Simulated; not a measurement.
## Surface energy of the Au(110) slab, the mean of its two faces: levels of theory

This concerns the surface energy of the Au(110) slab, the mean of its two faces. Reaction: 10 Au (fcc) → cell A.

A: a slab of Au (fcc, Fm-3m) cut along (110), 10 atoms, rectangular cell of 4.16 × 2.94 Å (12.2 Å²), symmetry Pmmn, 13.0 Å thick under 16 Å of vacuum, in-plane vectors held at the crystal's; planes from bottom to top: Au × 10; all atoms within 0.5 Å of the crystal's sites, so no reconstruction (the (1×1) cell has no room for the missing-row (1×2) reconstruction of the real clean surface); spin state with PBE: run without spin.

The program with PAW potentials; structures come from PBE relaxations, nuclei static, no net charge. The program runs with its PAW set soft_1. Other levels take these structures. The lattices are those relaxed with PBE, so at other levels the solids can be strained, which adds to the spread. The PBE value is that of PBE+D3(BJ) with the dispersion term taken off; LDA, PBEsol and RPBE were run without one. The runs are scalar-relativistic, without spin-orbit coupling.

```json
[
 {"Functional": "PBE", "value (J/m²)": "0.92"},
 {"Functional": "PBE+D3(BJ)", "value (J/m²)": "1.58"},
 {"Functional": "LDA", "value (J/m²)": "?"},
 {"Functional": "PBEsol", "value (J/m²)": "1.25"},
 {"Functional": "RPBE", "value (J/m²)": "?"},
 {"Functional": "r2SCAN+D4", "value (J/m²)": "1.35"}
]
```

Q: Some entries are withheld; supply them.

A: 
- LDA, value (J/m²): 1.42
- RPBE, value (J/m²): 0.68

The levels span 0.90 J/m², from RPBE (0.68) to PBE+D3(BJ) (1.58).

Rough cost of one single point on cell A, against PBEsol's on the same shared machine and with each level's own mesh and cutoff: r2SCAN about 2 times.
